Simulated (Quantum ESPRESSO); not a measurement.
**Several settings converged on InN (R3m, 2 atoms in the cell)**

```yaml
crystal:
  lattice:
    - [0.00000, 2.47755, 2.47755]
    - [2.47755, 0.00000, 2.47755]
    - [2.47755, 2.47755, 0.00000]
  atoms:
    - { symbol: In, position: [0.00583, 0.00583, 0.00583] }
    - { symbol: N, position: [0.25000, 0.25000, 0.25000] }
```

Base method: LDA (PZ), GBRV 1.5 ultrasoft (LDA) pseudopotentials (plane waves; Quantum ESPRESSO).

Base settings: ecutwfc = 40 Ry; ecutrho = 200 Ry; occupations = smearing; smearing = fermi-dirac; degauss = 0.00147 Ry; potentials = {In: in_lda_v1.4.uspp.F.UPF, N: n_lda_v1.2.uspp.F.UPF}; K_POINTS = automatic 5 5 5 0 0 0; conv_thr = 1e-10 Ry.

The count of work is k-points × plane waves × bands × iterations; it is no time. 

**The cutoff for other potential files**

Level: DFT, LDA (PW92), plane waves, PseudoDojo standard norm-conserving (LDA) pseudopotentials.

In this ladder: ecutrho = default; pseudopotentials = {In: In.upf, N: N.upf}.

The second cell is the first with its lattice scaled by 0.98.

The mesh stays at the base's, so the ladder's end is converged at best in this setting alone.

Only quantities that move along the ladder and can be compared are tabulated.

```tsv
ecutwfc	free energy less the last step's (meV/atom)	energy of the compressed cell less the first (meV/atom)	pressure (GPa)	largest difference of a force vector from the last step's (eV/Å)	count of work / last
38 Ry	5070.27	49.79	-239.62	0.062	0.087
47 Ry	897.15	18.12	-63.27	0.020	0.12
59 Ry	57.19	19.82	-6.79	0.005	0.17
72 Ry	3.01	19.04	-1.53	0.000	0.23
85 Ry	0.53	19.08	-1.21	0.000	0.30
102 Ry	0.33	19.08	-1.22	0.000	0.39
128 Ry	0.17	19.08	-1.20	0.000	0.55
170 Ry	0.00	19.08	-1.20	0.000	1.0
```

Coarsest ecutwfc that holds the free energy within 2 meV/atom of the last step, with all finer ones: 85 Ry, at 0.30 of the last step's count of work; the step before is off by 3.0 meV/atom.

Coarsest ecutwfc that holds the forces within 0.01 eV/Å of the last step, with all finer ones: 59 Ry, at 0.17 of the last step's count of work; the step before is off by 0.020 eV/Å.

Coarsest ecutwfc that holds the energy of the compressed cell less the first within 0.5 meV/atom of the last step, with all finer ones: 72 Ry, at 0.23 of the last step's count of work; the step before is off by 0.75 meV/atom.

The energy difference between the two cells stays within 1 meV/atom of the last step's from 47 Ry on, the total only from 85 Ry on: much of the error is common to both cells and cancels.

At the lowest cutoff the pressure lies 238 GPa under the last step's, the usual sign of Pulay stress in an incomplete plane-wave basis.

**The density cutoff**

The second cell is the first with its lattice scaled by 0.98.

The mesh stays at the base's, so the ladder's end is converged at best in this setting alone.

Only quantities that move along the ladder and can be compared are tabulated.

```tsv
ecutrho	free energy less the last step's (meV/atom)	energy of the compressed cell less the first (meV/atom)	pressure (GPa)
80 Ry	-6.64	17.43	-2.20
120 Ry	0.18	17.97	-2.44
160 Ry	0.26	17.93	-2.47
200 Ry	0.06	17.99	-2.46
240 Ry	0.06	17.90	-2.46
320 Ry	0.07	17.92	-2.46
400 Ry	0.01	17.96	-2.46
480 Ry	0.01	17.94	-2.46
640 Ry	0.00	17.93	-2.46
```

Coarsest ecutrho that holds the free energy within 1 meV/atom of the last step, with all finer ones: 120 Ry; the step before is off by 6.6 meV/atom.

Coarsest ecutrho that holds the energy of the compressed cell less the first within 0.2 meV/atom of the last step, with all finer ones: 120 Ry; the step before is off by 0.51 meV/atom.

Coarsest ecutrho that holds the pressure within 0.05 GPa of the last step, with all finer ones: 120 Ry; the step before is off by 0.26 GPa.

The energy difference between the two cells stays within 1 meV/atom of the last step's from 80 Ry on, the total only from 120 Ry on: much of the error is common to both cells and cancels.

On the base run: the starting cell has typed, rounded lattice constants, without a prior relaxation at this level. Its lattice was rescaled by up to half a per cent. One atom was moved a little off its site on purpose. The run gives no clean gap (levels at the Fermi energy touch, overlap or are partly filled at this smearing), which alone does not show that the compound is a metal. Without a gap this mesh is coarse (it stands for a supercell whose shortest vector is 18 Å).
